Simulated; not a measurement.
Output of an unnamed-code run (abridged):

```
WARN dft: RAYON_NUM_THREADS=1 ignored (pool sized by the plan → 1); use --threads N
Pseudopotentials: kind: paw
Pseudopotential: Ti, paw, valence charge 12
Pseudopotential: C, paw, valence charge 4
Crystal: 2 atoms, lattice volume = 20.114 Å³
Basis set: ecut = 420 eV, 411 PW (Γ), exchange–correlation on 48×48×48 points (8 copies of the dense FFT grid, shifted against one another)
Bands: 12, of which v1, the nominal top of the filled ones, is band 8 counted from 1 (7 counted from 0)
Symmetry: 8 space group operations
Space group: I4mm (ITA 107), of the structure as read, at distance tolerance 2.7e-5 Å
k-points: 196 of 2197 (time reversal used)
Initial density: superposition of atomic densities (neutral atoms: chi_scale 0, normalization atom), corrected by the library's trained network
Initial wavefunctions: pseudopotential atomic-orbital guess
Eigensolver: davidson
Functional: x = pbe(κ = 0.804, μ = 0.2195149727645171), c = pbe(β = 0.06672455060314922)
SCF iter   1: F=—  HF=-2752.263461 eV  |F-HF|=—  |Δ(HF+E_count)|=         —  Δρ=3.78e-3  dr2=2.13e-3  ethr=1.77e-3  ⟨swp⟩=4.3  Hψ=11667  notcnv=0
all-band conjugate gradients solve this SCF's bands
preconditioner: auto → none
SCF iter   2: F=—  HF=-2752.262982 eV  |F-HF|=—  |Δ(HF+E_count)|=   4.79e-4  Δρ=2.40e-3  dr2=9.89e-4  ethr=1.33e-5  ⟨swp⟩=1.0  Hψ=3920  notcnv=0
SCF iter   3: F=—  HF=-2752.262855 eV  |F-HF|=—  |Δ(HF+E_count)|=   1.26e-4  Δρ=1.91e-4  dr2=2.57e-6  ethr=6.18e-6  ⟨swp⟩=2.1  Hψ=2739  notcnv=0
SCF iter   4: F=—  HF=-2752.262857 eV  |F-HF|=—  |Δ(HF+E_count)|=   1.40e-6  Δρ=4.79e-5  dr2=2.43e-7  ethr=1.61e-8  ⟨swp⟩=2.0  Hψ=3698  notcnv=0
iter 5 did not close the SCF: its close was put off for the readings that it lacked (scf_convergence_deferred on its scf_iter line)
SCF iter   5: F=-2752.262857 eV  HF=-2752.262857 eV  |F-HF|=4.24e-10  |Δ(HF+E_count)|=   9.23e-8  Δρ=8.36e-6  dr2=8.60e-9  ethr=1.52e-9  ⟨swp⟩=2.0  Hψ=3678  notcnv=0
SCF iter   6: F=-2752.262857 eV  HF=-2752.262857 eV  |F-HF|=6.33e-10  |Δ(HF+E_count)|=   1.66e-9  Δρ=2.16e-6  dr2=8.13e-10  ethr=5.37e-11  ⟨swp⟩=1.9  Hψ=7340  notcnv=0
SCF 1 converged in 6 iterations: F = -2752.262857 eV  dr2 = 8.13e-10
SCF converged after 6 iterations
Free energy (F): -2752.262857 eV
Harris-Foulkes:  -2752.262857 eV  (|F-HF|=6.33e-10)
Internal energy: -2752.253041 eV  (E = F + TS)
E sigma→0 (E₀):  -2752.257949 eV
Entropy (-TS):   -0.009816 eV (-4.908 meV/atom)
Fermi energy:    14.870376 eV
--- Per-component energies (eV) ---
  E_band       = -108.104576
  E_kinetic    = 363.030561
  E_local      = -769.811186  (includes V_loc(G=0)·N_el)
  E_nonlocal   = 32.028968
  E_hartree    = 313.180631
  E_xc         = -147.616638
  E_vxc        = -184.364783  (∫ρ·V_xc dr)
  E_paw        = -1145.325454  (= ΣΔE_a)
  E_vpaw       = -175.349296  (= ΣTr[D̂ρ^β])
  E_aug_tail   = 0.000140  (compensation charges beyond the density's cutoff)
  E_ewald      = -1397.740062
  E_smearing   = -0.009816  (= −TS)
  E_closure    = 0.000000  (closes the sum)
  Σ components = -2752.262857   (vs F -2752.262857, Δ=0.00e0)
--- Forces (eV/Å), atoms counted from 1 ---
  atom   1  Ti     0.00000000     0.00000000    -0.48196847
  atom   2  C      0.00000000     0.00000000     0.48199302
  max |Σ_I F_I| component: 2.45e-5 eV/Å
--- Stress (GPa, compression-positive) ---
        2.912194       0.000000       0.000000
        0.000000       2.912194       0.000000
        0.000000       0.000000       3.643691
  P = ⅓ Tr σ = 3.1560 GPa (31.560 kbar)
  The stress holds the Pulay correction. Without it, at fixed plane waves, as pw.x and ABINIT print it: P = 2.8807 GPa
--- Band table (eV; the first three rows and the last of 196) ---
  k-point 0: bands = ["-41.6495", "-17.6798", "-17.6798", "-17.6786", "2.4215", "15.4789", "15.4789", "15.5689", "16.1475", "16.6131", "16.6502", "16.6502"]
  k-point 1: bands = ["-41.6451", "-17.7102", "-17.6826", "-17.6818", "2.5573", "14.8258", "15.1339", "15.2462", "15.8674", "15.9327", "16.8719", "17.8739"]
  k-point 2: bands = ["-41.6330", "-17.7949", "-17.6905", "-17.6897", "2.9515", "13.6967", "14.1946", "14.2554", "16.1002", "16.1160", "17.2678", "19.1938"]
  k-point 195: bands = ["-41.5472", "-18.1250", "-17.8685", "-17.8504", "4.7709", "11.4406", "12.9480", "14.5182", "15.0421", "18.0489", "18.4083", "18.4803"]
```

The structure:

```xyz
2
Lattice="0.0000 2.1585 2.1585 2.1585 0.0000 2.1585 2.1585 2.1585 0.0000" Properties=species:S:1:pos:R:3 pbc="T T T"
Ti     0.0000     0.0000     0.0500
C      2.1585     2.1585     2.1585
```

Problem. Reconstruct the input of this run.

Solution. Other spellings and defaults could give the same log, and not every line can be read from it. The input that was run (DFT, PBE, plane waves, default PAW files):

Unnamed-code input:
```yaml
crystal:
  lattice:
    - [0.000000, 2.158505, 2.158505]
    - [2.158505, 0.000000, 2.158505]
    - [2.158505, 2.158505, 0.000000]
  atoms:
    - { symbol: Ti, position: [0.011582, 0.011582, -0.011582] }
    - { symbol: C, position: [0.500000, 0.500000, 0.500000] }
basis:
  ecutwfc: 420.0 eV
kpoints:
  mp_grid:
    grid: [13, 13, 13]
hamiltonian:
  xc: pbe
  pseudopotentials:
    kind: paw
scf:
  occupations:
    method: fermi_dirac
    width: 0.1 eV
output:
  forces: true
  eigenvalues: true
  stress: true
```

The starting cell has typed, rounded lattice constants, without a prior relaxation at this level. Its lattice was rescaled by up to half a per cent. One atom was moved a little off its site on purpose. Spin polarisation is off. With a pressure of about 3 GPa the cell is away from its equilibrium volume at this level. The unnamed code's pressure includes its estimate of the finite-basis (Pulay) stress.

The unnamed code is a quantum-chemistry and plane-wave program.
